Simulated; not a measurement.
A periodic model of amorphous Hf$_{36}$O$_{72}$H$_{4}$:

```yaml
crystal:
  lattice:
    - [11.34805, 0.06785, -0.19505]
    - [0.06785, 11.70516, 0.24383]
    - [-0.19505, 0.24383, 11.37280]
  atoms:
    - { symbol: Hf, position: [0.28170, 0.31948, 0.76569] }
    - { symbol: Hf, position: [0.14276, 0.13827, 0.51955] }
    - { symbol: Hf, position: [0.64904, 0.58508, 0.60628] }
    - { symbol: Hf, position: [0.44320, 0.68610, 0.17601] }
    - { symbol: Hf, position: [0.85636, 0.27686, 0.64752] }
    - { symbol: Hf, position: [0.92478, 0.63286, 0.47180] }
    - { symbol: Hf, position: [0.85976, 0.72998, 0.73688] }
    - { symbol: Hf, position: [0.93851, 0.22512, 0.31028] }
    - { symbol: Hf, position: [0.61763, 0.81235, 0.96030] }
    - { symbol: Hf, position: [0.95363, 0.49768, 0.16333] }
    - { symbol: Hf, position: [0.15277, 0.81623, 0.10515] }
    - { symbol: Hf, position: [0.00243, 0.48745, 0.76911] }
    - { symbol: Hf, position: [0.48692, 0.52336, 0.88063] }
    - { symbol: Hf, position: [0.47391, 0.08980, 0.51114] }
    - { symbol: Hf, position: [0.74486, 0.05207, 0.01893] }
    - { symbol: Hf, position: [0.71804, 0.39400, 0.38718] }
    - { symbol: Hf, position: [0.20102, 0.31218, 0.23206] }
    - { symbol: Hf, position: [0.73543, 0.74898, 0.20656] }
    - { symbol: Hf, position: [0.45519, 0.13628, 0.18856] }
    - { symbol: Hf, position: [0.43682, 0.41328, 0.36471] }
    - { symbol: Hf, position: [0.10782, 0.87089, 0.60521] }
    - { symbol: Hf, position: [0.97719, 0.02414, 0.80627] }
    - { symbol: Hf, position: [0.15941, 0.44662, 0.52790] }
    - { symbol: Hf, position: [0.32679, 0.80537, 0.87200] }
    - { symbol: Hf, position: [0.23637, 0.52419, 0.00792] }
    - { symbol: Hf, position: [0.70552, 0.06451, 0.33598] }
    - { symbol: Hf, position: [0.74401, 0.31579, 0.91736] }
    - { symbol: Hf, position: [0.34190, 0.69031, 0.61332] }
    - { symbol: Hf, position: [0.94840, 0.89499, 0.35419] }
    - { symbol: Hf, position: [0.01532, 0.28222, 0.98597] }
    - { symbol: Hf, position: [0.76488, 0.59149, 0.95018] }
    - { symbol: Hf, position: [0.23092, 0.08800, 0.98418] }
    - { symbol: Hf, position: [0.60037, 0.82825, 0.45448] }
    - { symbol: Hf, position: [0.49067, 0.08785, 0.84876] }
    - { symbol: Hf, position: [0.54691, 0.32526, 0.63972] }
    - { symbol: Hf, position: [0.26625, 0.91715, 0.35907] }
    - { symbol: O, position: [0.44968, 0.79353, 0.01509] }
    - { symbol: O, position: [0.45351, 0.26564, 0.49653] }
    - { symbol: O, position: [0.16024, 0.47512, 0.15851] }
    - { symbol: O, position: [0.33515, 0.42222, 0.89856] }
    - { symbol: O, position: [0.09397, 0.85335, 0.26776] }
    - { symbol: O, position: [0.38335, 0.65342, 0.79132] }
    - { symbol: O, position: [0.77422, 0.76678, 0.88176] }
    - { symbol: O, position: [0.16888, 0.46433, 0.71496] }
    - { symbol: O, position: [0.18774, 0.23134, 0.06777] }
    - { symbol: O, position: [0.97509, 0.80074, 0.50616] }
    - { symbol: O, position: [0.12113, 0.19669, 0.34095] }
    - { symbol: O, position: [0.56339, 0.45892, 0.49752] }
    - { symbol: O, position: [0.98083, 0.62969, 0.64931] }
    - { symbol: O, position: [0.87380, 0.43160, 0.02141] }
    - { symbol: O, position: [0.91459, 0.33403, 0.82340] }
    - { symbol: O, position: [0.74244, 0.88678, 0.33704] }
    - { symbol: O, position: [0.44365, 0.90023, 0.41714] }
    - { symbol: O, position: [0.63268, 0.99070, 0.50586] }
    - { symbol: O, position: [0.29731, 0.54853, 0.54689] }
    - { symbol: O, position: [0.24924, 0.38640, 0.38621] }
    - { symbol: O, position: [0.88343, 0.98682, 0.94051] }
    - { symbol: O, position: [0.70278, 0.31091, 0.74533] }
    - { symbol: O, position: [0.30261, 0.79609, 0.20948] }
    - { symbol: O, position: [0.59525, 0.65720, 0.88978] }
    - { symbol: O, position: [0.51339, 0.70751, 0.56445] }
    - { symbol: O, position: [0.30942, 0.16205, 0.83248] }
    - { symbol: O, position: [0.09530, 0.43345, 0.93111] }
    - { symbol: O, position: [0.71665, 0.29183, 0.53434] }
    - { symbol: O, position: [0.76343, 0.22715, 0.33068] }
    - { symbol: O, position: [0.10758, 0.99718, 0.09672] }
    - { symbol: O, position: [0.86799, 0.11645, 0.70945] }
    - { symbol: O, position: [0.05645, 0.54522, 0.41839] }
    - { symbol: O, position: [0.42315, 0.93478, 0.80842] }
    - { symbol: O, position: [0.24386, 0.79887, 0.49844] }
    - { symbol: O, position: [0.58354, 0.73177, 0.29601] }
    - { symbol: O, position: [0.41299, 0.09233, 0.01994] }
    - { symbol: O, position: [0.80796, 0.60450, 0.13225] }
    - { symbol: O, position: [0.40277, 0.56581, 0.29304] }
    - { symbol: O, position: [0.90117, 0.05924, 0.26914] }
    - { symbol: O, position: [0.96121, 0.20219, 0.49655] }
    - { symbol: O, position: [0.52630, 0.14017, 0.67847] }
    - { symbol: O, position: [0.73888, 0.74637, 0.58754] }
    - { symbol: O, position: [0.53919, 0.48674, 0.71383] }
    - { symbol: O, position: [0.85373, 0.01635, 0.48795] }
    - { symbol: O, position: [0.89058, 0.72538, 0.31454] }
    - { symbol: O, position: [0.53747, 0.12684, 0.35078] }
    - { symbol: O, position: [0.76545, 0.56700, 0.74512] }
    - { symbol: O, position: [0.62944, 0.18837, 0.93945] }
    - { symbol: O, position: [0.64445, 0.45151, 0.95362] }
    - { symbol: O, position: [0.22597, 0.79084, 0.71715] }
    - { symbol: O, position: [0.01212, 0.31361, 0.16881] }
    - { symbol: O, position: [0.07541, 0.14575, 0.89066] }
    - { symbol: O, position: [0.32546, 0.04137, 0.24001] }
    - { symbol: O, position: [0.41046, 0.56192, 0.05101] }
    - { symbol: O, position: [0.97691, 0.86316, 0.73560] }
    - { symbol: O, position: [0.37886, 0.29024, 0.22287] }
    - { symbol: O, position: [0.63732, 0.07695, 0.16789] }
    - { symbol: O, position: [0.21225, 0.91345, 0.95065] }
    - { symbol: O, position: [0.58543, 0.39348, 0.27723] }
    - { symbol: O, position: [0.20186, 0.27690, 0.60302] }
    - { symbol: O, position: [0.63067, 0.98081, 0.90290] }
    - { symbol: O, position: [0.76826, 0.54678, 0.47467] }
    - { symbol: O, position: [0.30069, 0.05800, 0.49035] }
    - { symbol: O, position: [0.10964, 0.03354, 0.66373] }
    - { symbol: O, position: [0.21910, 0.69354, 0.98406] }
    - { symbol: O, position: [0.93761, 0.61715, 0.87628] }
    - { symbol: O, position: [0.73248, 0.88143, 0.09440] }
    - { symbol: O, position: [0.09859, 0.97599, 0.44192] }
    - { symbol: O, position: [0.02721, 0.67962, 0.10060] }
    - { symbol: O, position: [0.85296, 0.20193, 0.01792] }
    - { symbol: O, position: [0.87919, 0.41691, 0.30356] }
    - { symbol: O, position: [0.96970, 0.40616, 0.60862] }
    - { symbol: H, position: [0.00425, 0.67230, 0.01590] }
    - { symbol: H, position: [0.89823, 0.09050, 0.50714] }
    - { symbol: H, position: [0.80007, 0.99670, 0.55150] }
    - { symbol: H, position: [0.06376, 0.02774, 0.16051] }
```

Methods: PBE, scalar-relativistic without spin-orbit coupling; r2SCAN, scalar-relativistic without spin-orbit coupling. Neutral PBE cell, which sets geometry, pressure and energy: sampling: a 2×2×2 Γ-centred mesh; Fermi-Dirac width 0.02 eV; no spin polarisation. The usual formal charges leave 4 electrons over, so the level spacing at the Fermi energy parts defect or band states and needn't be the band gap.

Preparation: random packing, a CHGNet melt and quench, and a DFT relaxation. O atoms were pushed apart under 1.9 Å during the dynamics, to hinder bonds among them. The hot cell started wider than the set density and was brought back towards it in steps. It is the lowest in DFT energy of 8 quenches. It is a model cell: composition and starting density were chosen by hand, and all elements were melted together. No dispersion term was used. Its density started from a set value of 8.15 and ended at 8.34 g/cm³. The quench (nominally 810 K/ps over its main leg) was far faster than any real one, so the model tends to hold more defects than a real film. Values belong to this one cell and scatter from quench to quench. Volume and shape were free in the relaxation.

**Question.** Give the pressure, the energy against reference phases and the spacing of the highest filled and lowest empty levels.

**Answer.** 
```json
{
 "Pressure on a 2×2×2 Γ-centred mesh": "0.6 kbar",
 "Largest force and stress component on that mesh (the relaxation ran on the zone centre alone)": "0.05 eV/Å and 0.1 GPa",
 "Energy relative to HfO2 (P2_1/c) + H2 gas (lowest mix at this level among the phases computed, not always the ambient ones)": "0.228 eV/atom",
 "Level spacing at the Fermi energy on a 2×2×2 Γ-centred mesh (PBE)": "1.24 eV",
 "Level spacing at the Fermi energy at the zone centre (PBE)": "1.29 eV",
 "Level spacing at the Fermi energy at the zone centre (r2SCAN)": "1.50 eV",
 "Distance between the nearest levels spread over more than a fifth of the atoms or a third of the atoms of their main element (six at least) (PBE, zone centre)": "4.02 eV"
}
```

**Question.** At PBE and the zone centre, how localised are the states just below and above the Fermi level (participation number: the atoms over which a state spreads)?

**Answer.** The highest filled state is spread over 10.6 atoms' worth, largest on Hf9, with weights by element (charge in smoothed Voronoi cells) Hf 0.63, O 0.37, H 0.00. The lowest empty state is spread over 25.6 atoms' worth, largest on Hf1, with weights by element (charge in smoothed Voronoi cells) Hf 0.62, O 0.38, H 0.00.

At PBE the levels at the filled edge of the gap are localised (band-tail or defect states), and the nearest spread-out levels lie 4.0 eV apart at the zone centre.

Neighbours within Hf-Hf 3.34 Å, Hf-O 2.60 Å, Hf-H 2.27 Å, O-O 1.58 Å, O-H 1.16 Å, H-H 0.90 Å count as bonded. Two cations that share two anions don't count as bonded, nor two that share one unless they lie closer than Hf-Hf 3.25 Å.

Added carriers, by PBE, scalar-relativistic without spin-orbit coupling on the zone centre alone. Charged cells keep the cell fixed and stand in a uniform background, with no image correction, at a width of 0.01 eV; where the count is odd the moment is locked at 1 μB, unless the neutral cell bore moments. Each starts from the undistorted neutral geometry alone. PBE's self-interaction favours spread-out carriers, so it can miss traps that a hybrid finds.

**Question.** What happens at PBE when the cell takes an extra electron and the atoms relax?

**Answer.** Relaxation lowers the charged cell by 0.23 eV. The largest moves are Hf35 0.10 Å, O62 0.08 Å, Hf34 0.07 Å, O40 0.07 Å. The level that holds the added charge spreads over 10.0 atoms' worth, most on Hf1 (weight 0.24): a partly localised carrier. No bond crosses its cut-off with a change of over 0.15 Å (metal-metal contacts aside). Made neutral again at that geometry, the cell lies +0.37 eV from the neutral start (a closed shell was imposed there, with levels 0.48 eV apart, so this is an upper bound).

**Question.** What happens at PBE when the cell takes a hole and the atoms relax?

**Answer.** Relaxation lowers the charged cell by 0.59 eV. The largest moves are O69 0.46 Å, O97 0.29 Å, Hf9 0.28 Å, O103 0.22 Å. The level that was emptied spreads over 16.0 atoms' worth, most on Hf18 (weight 0.13): a carrier spread over part of the cell, with a marked local rearrangement. Bonds formed: Hf9-O69. Made neutral again at that geometry, the cell lies +0.58 eV from the neutral start (a closed shell was imposed there, with levels 0.16 eV apart, so this is an upper bound).

A PBE run started with 1 μB on atoms that lack a bond or may hold spare charge lost its moments; other starts weren't tried.
